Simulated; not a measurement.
Step 4 of the relaxation of B on the Si site + 1 H in 4H silicon carbide, charge 0: positions (Å) and forces (eV/Å). Method: PBE, PAW (plane waves to 420 eV). Γ-point k-points, no spin polarisation. The relaxation began from host sites, with small random moves. Other starts of this defect can end lower.

```
257
Lattice="12.3764 0.0000 0.0000 0.0000 10.7182 0.0000 0.0000 0.0000 20.2586" Properties=species:S:1:pos:R:3:forces:R:3 pbc="T T T"
B      0.0019    -0.4877     5.2439   -0.0276   -0.0336    0.0051
Si    -0.0009    -0.0110    10.1191   -0.0002   -0.0073   -0.0097
Si    -0.0017     1.8428     2.4806    0.0007    0.0395    0.0557
Si    -0.0014     3.5587     7.5887    0.0162    0.0115   -0.0043
Si     1.5290     0.8566     7.5463   -0.0076   -0.0278    0.0020
Si     1.5702     2.7368     5.0541   -0.0297   -0.0252    0.0111
Si     1.5429     2.6629    10.1132    0.0081   -0.0025    0.0034
Si     1.5530     4.4844     2.5215   -0.0037    0.0043    0.0140
C     -0.0017     0.0353     1.9114    0.0107   -0.0284   -0.0158
C     -0.0006    -0.0734     6.8371    0.0118    0.0087    0.0365
C     -0.0019     2.0210     4.3515   -0.0310   -0.0608    0.0202
C     -0.0011     3.5617     9.4943    0.0008   -0.0099   -0.0226
C      1.5352     0.8752     9.4697   -0.0071    0.0126   -0.0133
C      1.5589     2.7049     1.8723   -0.0012   -0.0109   -0.0194
C      1.5416     2.6639     6.9497   -0.0115    0.0304   -0.0036
C      1.5638     4.5049     4.4288    0.0013    0.0195   -0.0050
Si    -0.0012     0.0011    15.1899    0.0070    0.0044    0.0009
Si    -0.0017     0.0128    20.2652    0.0126    0.0103    0.0027
Si    -0.0011     1.7796    12.6541    0.0021   -0.0006   -0.0019
Si    -0.0015     3.5785    17.7187    0.0094    0.0033    0.0116
Si     1.5460     0.8969    17.7248    0.0092    0.0066    0.0032
Si     1.5461     2.6790    15.1891    0.0006    0.0091    0.0046
Si     1.5531     2.6934    20.2410   -0.0069    0.0040    0.0184
Si     1.5460     4.4572    12.6557    0.0033    0.0026    0.0000
C     -0.0011    -0.0068    12.0198    0.0015   -0.0021   -0.0009
C     -0.0008     0.0048    17.0904   -0.0061   -0.0033    0.0010
C     -0.0010     1.7869    14.5610   -0.0018   -0.0045   -0.0023
C     -0.0011     3.5807    19.6224   -0.0030    0.0008   -0.0109
C      1.5465     0.9005    19.6312   -0.0060   -0.0138    0.0012
C      1.5456     2.6696    12.0167    0.0028   -0.0011    0.0006
C      1.5468     2.6833    17.0890   -0.0042   -0.0033   -0.0090
C      1.5460     4.4653    14.5621    0.0012   -0.0054   -0.0049
Si    -0.0010     5.3615     5.0622    0.0093    0.0022   -0.0146
Si    -0.0014     5.3452    10.1273    0.0125    0.0132    0.0107
Si    -0.0008     7.1478     2.5369    0.0023    0.0207   -0.0184
Si    -0.0009     8.8965     7.5973    0.0054   -0.0207    0.0006
Si     1.5491     6.2315     7.6008    0.0050    0.0062   -0.0050
Si     1.5407     8.0221     5.0785   -0.0035   -0.0068   -0.0340
Si     1.5475     8.0258    10.1258    0.0006    0.0034   -0.0015
Si     1.5083     9.8383     2.5795   -0.0051    0.0077    0.0048
C     -0.0007     5.3678     1.8938   -0.0058   -0.0014    0.0086
C     -0.0007     5.3468     6.9614   -0.0117   -0.0112    0.0066
C      0.0001     7.1347     4.4408   -0.0101   -0.0035    0.0222
C     -0.0010     8.9192     9.4990    0.0010   -0.0033   -0.0020
C      1.5464     6.2373     9.5034   -0.0091   -0.0063    0.0087
C      1.5398     8.0550     1.9109   -0.0016   -0.0062    0.0067
C      1.5513     8.0107     6.9723   -0.0159    0.0103    0.0238
C      1.4216     9.8376     4.5143    0.0361   -0.0136   -0.0095
Si    -0.0011     5.3596    15.1885   -0.0001    0.0039    0.0108
Si    -0.0011     5.3663    20.2536    0.0014    0.0031   -0.0043
Si    -0.0011     7.1389    12.6583    0.0017    0.0029    0.0021
Si    -0.0011     8.9387    17.7283    0.0001   -0.0043    0.0050
Si     1.5458     6.2587    17.7244   -0.0027   -0.0035    0.0065
Si     1.5454     8.0404    15.1918    0.0047    0.0031   -0.0041
Si     1.5441     8.0487    20.2664   -0.0016    0.0059    0.0043
Si     1.5455     9.8198    12.6557    0.0008    0.0020   -0.0001
C     -0.0009     5.3509    12.0258   -0.0036   -0.0029   -0.0088
C     -0.0011     5.3649    17.0887   -0.0020    0.0000   -0.0058
C     -0.0009     7.1465    14.5639   -0.0048    0.0007   -0.0020
C     -0.0012     8.9428    19.6375    0.0003    0.0019   -0.0025
C      1.5457     6.2617    19.6317   -0.0004   -0.0052   -0.0063
C      1.5453     8.0317    12.0242    0.0045   -0.0022    0.0057
C      1.5452     8.0444    17.0924   -0.0001    0.0045   -0.0036
C      1.5459     9.8264    14.5624   -0.0017   -0.0065    0.0028
Si     3.0419    -0.0043     5.0761   -0.0073    0.0093   -0.0032
Si     3.0871    -0.0086    10.1145    0.0044   -0.0135    0.0031
Si     3.0876     1.7939     2.5299   -0.0093    0.0060    0.0112
Si     3.0926     3.5565     7.5926   -0.0118    0.0057   -0.0046
Si     4.6396     0.8844     7.5929   -0.0031    0.0009   -0.0027
Si     4.6357     2.6777     5.0605    0.0151    0.0073   -0.0040
Si     4.6400     2.6693    10.1250   -0.0051    0.0014   -0.0025
Si     4.6392     4.4749     2.5286   -0.0050   -0.0074   -0.0025
C      3.0761     0.0001     1.9239   -0.0197   -0.0098    0.0045
C      3.0962    -0.0139     6.9646    0.0045    0.0163   -0.0058
C      3.0803     1.7871     4.4357    0.0025   -0.0015   -0.0068
C      3.0925     3.5598     9.4966   -0.0055   -0.0047    0.0081
C      4.6391     0.8831     9.4979    0.0031   -0.0008   -0.0082
C      4.6377     2.6861     1.8979    0.0095    0.0073    0.0020
C      4.6402     2.6707     6.9589    0.0004   -0.0137   -0.0036
C      4.6382     4.4714     4.4343    0.0018   -0.0077    0.0050
Si     3.0929     0.0009    15.1908   -0.0011    0.0059   -0.0009
Si     3.0845     0.0017    20.2718    0.0011    0.0009   -0.0062
Si     3.0925     1.7802    12.6551   -0.0055    0.0043   -0.0038
Si     3.0955     3.5787    17.7190   -0.0058    0.0034    0.0041
Si     4.6379     0.8955    17.7290    0.0040    0.0011    0.0047
Si     4.6402     2.6790    15.1905   -0.0004    0.0017   -0.0022
Si     4.6392     2.6850    20.2566   -0.0040   -0.0023    0.0028
Si     4.6404     4.4601    12.6596   -0.0020   -0.0041   -0.0032
C      3.0901    -0.0050    12.0177    0.0042   -0.0032    0.0001
C      3.0928     0.0036    17.0913   -0.0055   -0.0054   -0.0032
C      3.0929     1.7867    14.5617    0.0028   -0.0059    0.0017
C      3.0986     3.5830    19.6209    0.0006   -0.0021   -0.0037
C      4.6357     0.8945    19.6394   -0.0053   -0.0021   -0.0028
C      4.6401     2.6734    12.0241    0.0014    0.0038    0.0047
C      4.6405     2.6811    17.0902    0.0007   -0.0022   -0.0036
C      4.6400     4.4661    14.5648    0.0008    0.0009   -0.0015
Si     3.1020     5.3796     5.0627   -0.0072   -0.0231   -0.0112
Si     3.0934     5.3464    10.1276    0.0019    0.0027   -0.0078
Si     3.0927     7.1614     2.5312   -0.0048   -0.0047   -0.0118
Si     3.0936     8.9182     7.5975   -0.0028   -0.0126   -0.0134
Si     4.6409     6.2430     7.5968   -0.0055   -0.0055   -0.0118
Si     4.6415     8.0498     5.0650   -0.0040   -0.0016   -0.0025
Si     4.6410     8.0290    10.1272   -0.0084   -0.0007    0.0005
Si     4.6346     9.8328     2.5375    0.0002    0.0021    0.0074
C      3.0969     5.3756     1.8926    0.0056    0.0058    0.0022
C      3.0951     5.3462     6.9616    0.0097    0.0083    0.0090
C      3.0987     7.1642     4.4362    0.0013    0.0064    0.0164
C      3.0936     8.9192     9.4996   -0.0033    0.0018    0.0124
C      4.6403     6.2413     9.5011   -0.0020    0.0005    0.0063
C      4.6406     8.0490     1.8977   -0.0038   -0.0046   -0.0024
C      4.6408     8.0307     6.9637    0.0083    0.0022   -0.0010
C      4.6196     9.8358     4.4404    0.0010    0.0021    0.0104
Si     3.0925     5.3603    15.1893    0.0010   -0.0011    0.0067
Si     3.0952     5.3686    20.2524   -0.0018    0.0059    0.0031
Si     3.0927     7.1397    12.6588   -0.0002    0.0024   -0.0049
Si     3.0921     8.9368    17.7275    0.0020   -0.0015   -0.0022
Si     4.6405     6.2573    17.7224    0.0011   -0.0020    0.0018
Si     4.6395     8.0408    15.1911    0.0028   -0.0029   -0.0006
Si     4.6403     8.0452    20.2575    0.0053    0.0009   -0.0014
Si     4.6389     9.8212    12.6556   -0.0039    0.0002    0.0000
C      3.0934     5.3515    12.0258    0.0008    0.0002    0.0048
C      3.0926     5.3650    17.0884    0.0010   -0.0021   -0.0049
C      3.0926     7.1469    14.5641   -0.0043    0.0027    0.0007
C      3.0913     8.9368    19.6347   -0.0024    0.0046    0.0048
C      4.6418     6.2592    19.6273   -0.0015    0.0002    0.0004
C      4.6399     8.0325    12.0258    0.0017    0.0023    0.0026
C      4.6396     8.0438    17.0912   -0.0037    0.0029   -0.0026
C      4.6397     9.8270    14.5627   -0.0003   -0.0006    0.0013
Si     6.1872     0.0061     5.0629    0.0019   -0.0032   -0.0052
Si     6.1874    -0.0083    10.1250   -0.0060   -0.0061    0.0088
Si     6.1872     1.7942     2.5302   -0.0082   -0.0057   -0.0090
Si     6.1871     3.5641     7.5928    0.0027    0.0137   -0.0053
Si     7.7352     0.8842     7.5924   -0.0066    0.0092    0.0027
Si     7.7373     2.6780     5.0610    0.0060    0.0050   -0.0100
Si     7.7348     2.6691    10.1245   -0.0088    0.0046    0.0110
Si     7.7345     4.4748     2.5281    0.0063   -0.0012    0.0058
C      6.1872     0.0059     1.9037   -0.0065    0.0020   -0.0086
C      6.1872    -0.0069     6.9613    0.0012   -0.0017   -0.0012
C      6.1873     1.7930     4.4345   -0.0114    0.0064    0.0087
C      6.1872     3.5622     9.4987    0.0037    0.0021   -0.0046
C      7.7352     0.8832     9.4979    0.0073   -0.0058   -0.0154
C      7.7358     2.6862     1.8973    0.0050    0.0079    0.0072
C      7.7342     2.6706     6.9588    0.0006   -0.0082    0.0061
C      7.7361     4.4713     4.4344   -0.0093   -0.0056   -0.0033
Si     6.1872     0.0019    15.1916    0.0038   -0.0046    0.0007
Si     6.1872     0.0041    20.2621    0.0002   -0.0004    0.0098
Si     6.1873     1.7815    12.6577   -0.0032   -0.0037    0.0007
Si     6.1870     3.5753    17.7234    0.0018    0.0039    0.0011
Si     7.7365     0.8954    17.7289   -0.0049    0.0013    0.0022
Si     7.7341     2.6791    15.1902    0.0036   -0.0005   -0.0009
Si     7.7350     2.6851    20.2563    0.0017   -0.0020   -0.0008
Si     7.7339     4.4598    12.6590    0.0023    0.0029    0.0094
C      6.1872    -0.0051    12.0242    0.0037   -0.0034   -0.0056
C      6.1871     0.0046    17.0937    0.0022    0.0004   -0.0021
C      6.1873     1.7870    14.5629   -0.0037    0.0024    0.0021
C      6.1871     3.5754    19.6292    0.0006    0.0029    0.0036
C      7.7388     0.8945    19.6394   -0.0011   -0.0015   -0.0060
C      7.7342     2.6734    12.0244    0.0004    0.0011   -0.0118
C      7.7335     2.6811    17.0900    0.0026   -0.0021    0.0002
C      7.7343     4.4662    14.5647   -0.0002   -0.0001   -0.0039
Si     6.1871     5.3624     5.0613    0.0009   -0.0010   -0.0045
Si     6.1873     5.3491    10.1273   -0.0010    0.0017   -0.0030
Si     6.1870     7.1545     2.5301    0.0050   -0.0016    0.0018
Si     6.1872     8.9247     7.5963   -0.0035   -0.0015   -0.0006
Si     7.7339     6.2432     7.5961   -0.0082   -0.0023   -0.0002
Si     7.7324     8.0504     5.0648    0.0126    0.0095   -0.0016
Si     7.7340     8.0291    10.1267   -0.0009   -0.0048    0.0070
Si     7.7392     9.8336     2.5372    0.0159   -0.0062    0.0149
C      6.1868     5.3669     1.8960    0.0031   -0.0006   -0.0049
C      6.1873     5.3523     6.9605   -0.0018   -0.0045    0.0058
C      6.1876     7.1543     4.4362   -0.0109   -0.0152    0.0032
C      6.1873     8.9222     9.5007    0.0011    0.0046    0.0008
C      7.7344     6.2413     9.5008   -0.0002    0.0028    0.0032
C      7.7335     8.0495     1.8976   -0.0028   -0.0061   -0.0083
C      7.7332     8.0312     6.9633   -0.0002   -0.0037    0.0005
C      7.7551     9.8369     4.4408   -0.0005   -0.0035   -0.0044
Si     6.1872     5.3598    15.1908    0.0001   -0.0048    0.0062
Si     6.1870     5.3642    20.2544    0.0023    0.0060    0.0033
Si     6.1873     7.1407    12.6597   -0.0049    0.0022    0.0017
Si     6.1870     8.9364    17.7252    0.0023    0.0017    0.0029
Si     7.7336     6.2572    17.7224    0.0028    0.0023   -0.0036
Si     7.7347     8.0408    15.1910    0.0032   -0.0026    0.0007
Si     7.7340     8.0454    20.2570   -0.0097    0.0030    0.0084
Si     7.7359     9.8214    12.6554   -0.0051   -0.0033    0.0031
C      6.1872     5.3530    12.0265    0.0000   -0.0008   -0.0022
C      6.1871     5.3620    17.0898   -0.0006    0.0020   -0.0006
C      6.1871     7.1466    14.5653   -0.0001    0.0069   -0.0004
C      6.1870     8.9377    19.6306    0.0022   -0.0057   -0.0012
C      7.7326     6.2594    19.6271   -0.0056   -0.0049    0.0037
C      7.7342     8.0325    12.0257    0.0069    0.0067   -0.0029
C      7.7347     8.0439    17.0912    0.0010    0.0010   -0.0015
C      7.7350     9.8271    14.5626   -0.0039    0.0006   -0.0001
Si     9.3339    -0.0036     5.0747   -0.0087    0.0130    0.0150
Si     9.2875    -0.0087    10.1141    0.0026   -0.0064   -0.0010
Si     9.2864     1.7948     2.5303    0.0061   -0.0041   -0.0071
Si     9.2819     3.5569     7.5932   -0.0026    0.0025   -0.0070
Si    10.8465     0.8555     7.5454   -0.0090    0.0120    0.0003
Si    10.8024     2.7408     5.0546    0.0479   -0.0146   -0.0155
Si    10.8315     2.6628    10.1128   -0.0022   -0.0018    0.0105
Si    10.8214     4.4854     2.5222   -0.0041    0.0063   -0.0114
C      9.2989     0.0002     1.9236   -0.0053    0.0031    0.0110
C      9.2781    -0.0123     6.9636    0.0125   -0.0167   -0.0047
C      9.2939     1.7885     4.4354    0.0020   -0.0012    0.0025
C      9.2820     3.5594     9.4973    0.0054    0.0036   -0.0057
C     10.8400     0.8759     9.4688   -0.0027   -0.0056   -0.0089
C     10.8145     2.7057     1.8718    0.0042   -0.0072   -0.0065
C     10.8326     2.6661     6.9498    0.0065   -0.0114   -0.0077
C     10.8099     4.5084     4.4283   -0.0094    0.0013    0.0093
Si     9.2817     0.0012    15.1906   -0.0006   -0.0005    0.0016
Si     9.2896     0.0019    20.2716    0.0052    0.0011   -0.0025
Si     9.2819     1.7804    12.6546    0.0054    0.0025    0.0057
Si     9.2788     3.5787    17.7187    0.0021    0.0048    0.0002
Si    10.8281     0.8972    17.7246    0.0001    0.0017    0.0043
Si    10.8282     2.6795    15.1887    0.0006    0.0012    0.0030
Si    10.8209     2.6935    20.2415    0.0051    0.0095    0.0036
Si    10.8281     4.4575    12.6552    0.0018   -0.0048    0.0055
C      9.2843    -0.0048    12.0174   -0.0025   -0.0041   -0.0031
C      9.2818     0.0035    17.0911    0.0004   -0.0015   -0.0012
C      9.2815     1.7866    14.5615   -0.0030    0.0012   -0.0013
C      9.2755     3.5832    19.6204    0.0024   -0.0054    0.0038
C     10.8279     0.9008    19.6311   -0.0053   -0.0113   -0.0027
C     10.8288     2.6693    12.0164   -0.0036    0.0058   -0.0007
C     10.8276     2.6834    17.0884   -0.0047   -0.0023   -0.0038
C     10.8282     4.4653    14.5617   -0.0015   -0.0009   -0.0037
Si     9.2714     5.3802     5.0624    0.0090    0.0019   -0.0054
Si     9.2808     5.3463    10.1271   -0.0027    0.0017    0.0063
Si     9.2810     7.1615     2.5305    0.0091    0.0069    0.0085
Si     9.2811     8.9179     7.5959   -0.0047    0.0108    0.0042
Si    10.8252     6.2326     7.6006    0.0011   -0.0177    0.0013
Si    10.8348     8.0220     5.0768    0.0010    0.0079   -0.0105
Si    10.8268     8.0258    10.1256    0.0035    0.0039    0.0077
Si    10.8653     9.8384     2.5789    0.0142    0.0049    0.0154
C      9.2769     5.3765     1.8923    0.0003   -0.0121    0.0047
C      9.2788     5.3464     6.9619    0.0064    0.0132   -0.0007
C      9.2751     7.1660     4.4367    0.0049   -0.0195   -0.0028
C      9.2811     8.9192     9.4994    0.0026    0.0051   -0.0046
C     10.8279     6.2370     9.5041    0.0036    0.0046   -0.0124
C     10.8347     8.0552     1.9111   -0.0043   -0.0158    0.0062
C     10.8235     8.0112     6.9721    0.0153    0.0065    0.0048
C     10.9538     9.8384     4.5139   -0.0107   -0.0298   -0.0053
Si     9.2819     5.3604    15.1894   -0.0011    0.0000   -0.0023
Si     9.2789     5.3687    20.2523    0.0032    0.0076    0.0014
Si     9.2815     7.1399    12.6584    0.0007    0.0011    0.0009
Si     9.2825     8.9367    17.7274   -0.0054   -0.0004   -0.0033
Si    10.8285     6.2589    17.7247    0.0015   -0.0035   -0.0037
Si    10.8286     8.0404    15.1913    0.0046   -0.0004    0.0016
Si    10.8299     8.0488    20.2667    0.0060    0.0032    0.0007
Si    10.8288     9.8202    12.6556    0.0017   -0.0034    0.0019
C      9.2807     5.3516    12.0259   -0.0015    0.0011   -0.0065
C      9.2817     5.3652    17.0881   -0.0013   -0.0050    0.0041
C      9.2818     7.1469    14.5638   -0.0032    0.0027    0.0007
C      9.2830     8.9370    19.6347    0.0007    0.0047    0.0023
C     10.8284     6.2619    19.6317    0.0014   -0.0058   -0.0021
C     10.8289     8.0319    12.0244   -0.0050   -0.0024   -0.0003
C     10.8291     8.0445    17.0921    0.0012    0.0023   -0.0021
C     10.8286     9.8264    14.5625   -0.0051   -0.0043   -0.0026
H     -0.0222     0.9815     4.7103    0.0178    0.1698   -0.0696
```

The cell's energy here lies 0.002 eV above the relaxed end, reached after 6 steps.
